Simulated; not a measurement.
Level of theory: PBE (plane waves to 420 eV, PAW).

Host crystal: monoclinic ZrO2, with a band gap (PBE, scalar-relativistic without spin-orbit coupling).

Plane-averaged electrostatic potential energy along the normal, in eV from the highest filled level, for Au on the 1x1 (100) surface of monoclinic ZrO2 (cut with top plane 2 O), one in a 1x1 cell, started at the site 'bridge O-O (span 5.2 Å)':

```csv
z (Å),V (eV)
5.51,5.93
5.80,5.93
6.09,5.93
6.38,5.93
6.67,5.93
6.96,5.93
7.25,5.92
7.54,5.92
7.83,5.91
8.12,5.88
8.41,5.80
8.70,5.58
8.99,5.01
9.28,2.80
9.57,-0.45
9.86,-2.97
10.15,-4.88
10.44,-7.18
10.73,-9.75
11.02,-10.49
11.31,-9.73
11.60,-7.36
11.89,-6.59
12.18,-6.74
12.47,-8.56
12.76,-10.49
13.05,-10.49
13.34,-8.89
13.63,-6.21
13.92,-4.00
14.21,-2.82
14.50,-2.85
14.79,-2.82
15.08,-4.03
15.37,-6.23
15.66,-8.92
15.95,-10.38
16.24,-9.93
16.53,-8.15
16.82,-7.02
17.11,-6.97
17.40,-7.06
17.69,-8.83
17.98,-9.97
18.27,-10.04
18.56,-7.79
18.85,-5.55
19.14,-3.87
19.43,-2.53
19.72,-1.27
20.01,-0.15
20.30,0.04
20.59,0.76
20.88,2.36
21.17,4.18
21.46,5.02
21.75,5.34
22.04,5.48
22.33,5.54
22.62,5.56
22.91,5.57
23.20,5.58
23.49,5.58
23.78,5.58
24.07,5.58
24.36,5.58
24.65,5.58
```

Model: 25-atom slab, 9.4 Å thick at the start under the adsorbate (thin: gaps and levels are the slab's own), 4x4x1 mesh, Fermi-Dirac 0.01 eV, dipole correction, 12 atoms held, the rest relaxed; no symmetry held; spin-polarised, ending with about 1.0 μB a cell; orders that need a larger cell were not tried, no spin-orbit, no U, no dispersion correction. At the end it is bonded to O + 2 Zr. In PBE it is, or lies within 0.03 eV of, the lowest of the starts that converged.

Question: The surface cell has an area of 28.19 Å². What dipole along the normal does the step between the two vacuum levels imply?

Answer: the top vacuum level lies 0.34 eV below the bottom one; p = −ε₀ A ΔV (ε₀ = 0.005526 e/(V·Å)) gives 0.05 e·Å a cell.
